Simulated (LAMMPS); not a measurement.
Quenches at 1e+14 K/s across the composition of Al (fcc) with a share x of Al sites Cu; each row starts from its own melt temperature.

Computed with classical MD, pair style adp, file AlCu.adp, run in LAMMPS.

| x | density | state |
|---|---|---|
| 0.1 | 3.08 g/cm³ (one sample) | glass |
| 0.25 | 3.99 g/cm³ (one sample) | glass |
| 0.5 | 5.98 g/cm³ (one sample) | glass |
| 0.75 | 7.35 g/cm³ (one sample) | glass |
| 0.9 | 8.04 g/cm³ (one sample) | glass |
